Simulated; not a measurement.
Effect of pressure 3 GPa on KBr

The reference is KBr in the rock salt structure (space group Fm-3m, No. 225; a = 6.705 Å).

Now apply this change: a hydrostatic pressure of 3 GPa. The rock salt structure is kept, though real KBr turns to the CsCl structure below this pressure, so the compressed cell is a hypothetical continuation of the rock salt phase.

Computed with PBE, PAW, 420 eV (spin-orbit coupling left out). k-mesh 9×9×9 (Γ-centred); smearing 0.05 eV (Fermi–Dirac).

The density goes up by 0.44 g/cm³, from 2.62 g/cm³ to 3.06 g/cm³ and the lattice parameter a shrinks by 0.335 Å, from 6.705 Å to 6.370 Å. The shortest interatomic distance falls by 0.168 Å, from 3.353 Å to 3.185 Å and the enthalpy H = E + PV relative to the base's energy is +0.65 eV/atom. The band gap grows by 0.43 eV (4.31 eV → 4.74 eV) and the gap character remains direct at Γ. The width of the top valence band goes up by 0.17 eV, from 0.49 eV to 0.66 eV and the electron mass goes from 0.39 mₑ (at Γ) to 0.36 mₑ (at Γ). The valley order (the lowest conduction-band minima on the path, energy above the VBM, named in the base's zone) becomes Γ 4.74 eV; X along ⟨100⟩ 5.72 eV (base: Γ 4.31 eV; X along ⟨100⟩ 5.91 eV).

Load acts through the strain it causes; cell and atoms are relaxed under it. Effective masses come from finite differences of ±0.01 Å⁻¹. Whether these cells are dynamically stable was not tested.
